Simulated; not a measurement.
C49 TiSi2 (0 1 0) on Si0.5Ge0.5, ordered in pairs of (001) planes (0 0 1), P on 4 of 4 substrate sites at each interface (film strained to the substrate, started from cuts of the bulks and a machine-learned relaxation; slabs P8Ge16Si16 and Ti20Si40, which can lie off the formulas)

A periodic stack without vacuum, C49 TiSi2 (0 1 0) on Si0.5Ge0.5, ordered in pairs of (001) planes (0 0 1), P on 4 of 4 substrate sites at each interface (film strained to the substrate, started from cuts of the bulks and a machine-learned relaxation; slabs P8Ge16Si16 and Ti20Si40, which can lie off the formulas): substrate slab P8Ge16Si16, film Ti20Si40, surface cells [[-2, -2], [2, 0]] and [[2, -1], [1, 2]], film strained by -1.0 and -0.2 %, outermost planes Ge/Ge and Si/Si as cut, which need not be the usual terminations and can put a slab off its formula.

The start was prepared with a machine-learned potential, and the result is one local minimum, with the in-plane cell held and forces under 0.04 eV/Å; the film can end far from its bulk form.

Computed with PBE (plane waves to 420 eV, PAW). Scalar-relativistic, without spin–orbit coupling; the runs are not spin-polarised; PBE gaps are too small against experiment. Its k-point mesh 4×4×1, Fermi–Dirac width 0.05 eV.

* **interface area**: 62.7 Å²
* **period**: 27.75 Å
* **heights between the nearest atoms of the two slabs at the two interfaces**: 0.70 and 1.14 Å
* **P–Ti contacts across the interfaces within 1.22 times the sum of covalent radii**: 11, mean 2.61 Å
* **P–Si contacts across the interfaces within 1.22 times the sum of covalent radii**: 11, mean 2.28 Å
* **Ge–Ti contacts across the interfaces within 1.22 times the sum of covalent radii**: 2, mean 3.17 Å
* **Ge–Si contacts across the interfaces within 1.22 times the sum of covalent radii**: 1, mean 2.56 Å

```
CELL_PARAMETERS angstrom
      7.91548     0.00007    -0.05536
      0.00001     7.92656     0.01347
     -2.83680    -1.93227    27.77063
ATOMIC_POSITIONS crystal
  P  0.55252 0.16650 0.02449
  P  0.50827 0.60794 0.03880
  P  0.97796 0.96244 0.03840
  P  0.92134 0.39731 0.02422
  Ge 0.26321 0.03092 0.06757
  Ge 0.24458 0.54826 0.06733
  Ge 0.75995 0.04490 0.08391
  Ge 0.76055 0.54233 0.08418
  Ge 0.55769 0.07100 0.22440
  Ge 0.56092 0.57043 0.22565
  Ge 0.06862 0.08594 0.22734
  Ge 0.07160 0.58090 0.22583
  Ge 0.33779 0.08975 0.28033
  Ge 0.33922 0.58729 0.28036
  Ge 0.82888 0.09142 0.27782
  Ge 0.83471 0.58956 0.27726
  Ge 0.65440 0.12266 0.42960
  Ge 0.63762 0.63706 0.43332
  Ge 0.14798 0.12686 0.42475
  Ge 0.12824 0.61457 0.42344
  P  0.41728 0.17649 0.47424
  P  0.30694 0.57385 0.49529
  P  0.92929 0.10312 0.47748
  P  0.90974 0.62452 0.47479
  Si 0.27377 0.80325 0.12429
  Si 0.27406 0.30206 0.11950
  Si 0.78005 0.80525 0.13280
  Si 0.78017 0.30499 0.13361
  Si 0.53322 0.31054 0.17417
  Si 0.53601 0.80492 0.17526
  Si 0.05791 0.31906 0.17474
  Si 0.05437 0.82572 0.17694
  Si 0.36071 0.84999 0.32973
  Si 0.35861 0.35020 0.33122
  Si 0.85573 0.85172 0.32874
  Si 0.84285 0.35426 0.32820
  Si 0.62440 0.37165 0.38174
  Si 0.62691 0.86186 0.37827
  Si 0.11262 0.35640 0.37296
  Si 0.12787 0.86300 0.37621
  Ti 0.11379 0.46919 0.95712
  Ti 0.50673 0.66487 0.95098
  Ti 0.30926 0.06295 0.95691
  Ti 0.91115 0.86420 0.95084
  Ti 0.70914 0.26443 0.95165
  Ti 0.75583 0.52955 0.80891
  Ti 0.15463 0.73063 0.80870
  Ti 0.95691 0.13157 0.80896
  Ti 0.55347 0.93196 0.80878
  Ti 0.35239 0.33037 0.80899
  Si 0.04597 0.42581 0.78711
  Si 0.44615 0.62561 0.78780
  Si 0.24665 0.02565 0.78696
  Si 0.84643 0.82596 0.78738
  Si 0.64665 0.22550 0.78789
  Si 0.81207 0.57353 0.96850
  Si 0.21976 0.77158 0.97909
  Si 0.01742 0.16093 0.98305
  Si 0.61952 0.96363 0.96889
  Si 0.42523 0.38357 0.98319
  Si 0.88294 0.34855 0.88193
  Si 0.28208 0.54859 0.88161
  Si 0.08270 0.94772 0.88154
  Si 0.68183 0.74776 0.88032
  Si 0.48198 0.14774 0.88190
  Si 0.98451 0.64641 0.88134
  Si 0.38005 0.84979 0.88136
  Si 0.18327 0.24880 0.88384
  Si 0.78368 0.04862 0.88074
  Si 0.58034 0.44702 0.88083
  Ti 0.81489 0.30716 0.70794
  Ti 0.21710 0.50660 0.70768
  Ti 0.01615 0.90692 0.70904
  Ti 0.61689 0.70603 0.70881
  Ti 0.41572 0.10802 0.70829
  Ti 0.86204 0.57054 0.56374
  Ti 0.26163 0.77520 0.56602
  Ti 0.05704 0.16960 0.56500
  Ti 0.65781 0.97113 0.56505
  Ti 0.46112 0.36735 0.55932
  Si 0.75633 0.26668 0.54403
  Si 0.14885 0.46632 0.54749
  Si 0.94043 0.86888 0.52409
  Si 0.56726 0.67585 0.52048
  Si 0.34919 0.05923 0.53979
  Si 0.92431 0.61176 0.72876
  Si 0.32477 0.81123 0.72883
  Si 0.12348 0.21212 0.72878
  Si 0.72323 0.01224 0.72899
  Si 0.52439 0.41171 0.72971
  Si 0.98702 0.38946 0.63590
  Si 0.38872 0.59042 0.63427
  Si 0.18721 0.99008 0.63596
  Si 0.78758 0.78761 0.63474
  Si 0.58837 0.18851 0.63469
  Si 0.68571 0.48831 0.63393
  Si 0.08734 0.69153 0.63529
  Si 0.88787 0.08780 0.63550
  Si 0.48952 0.88851 0.63554
  Si 0.28986 0.28950 0.63466
```
